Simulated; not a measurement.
Ni vacancy in NiAl (Pm-3m) (start: the Ni site; 54-site cell, 4×4×4 shifted sampling), Ni-rich (Δμ(Ni) = 0.00 eV; the limit of fcc Ni, with Ni3Al left out; that phase lies between NiAl and Ni and would hold Δμ(Ni) below zero in real equilibrium). The numbers are results of PBE, PAW (plane waves to 420 eV), not measurements. In charge state 0 (not spin-polarised) the formation energy is 1.04 eV. The crystal has 4.13 × 10^22 Ni sites per cm³.

**Question.** Estimate the equilibrium concentration at 1300 K in the dilute limit, leaving out vibrational entropy and degeneracy.

**Answer.** kT = 0.1120 eV; c = N exp(−E_f / kT) = 4.13 × 10^22 × exp(−9.3) ≈ 4 × 10^18 cm^-3. An error of 0.2 eV in E_f moves this by a factor of 6.
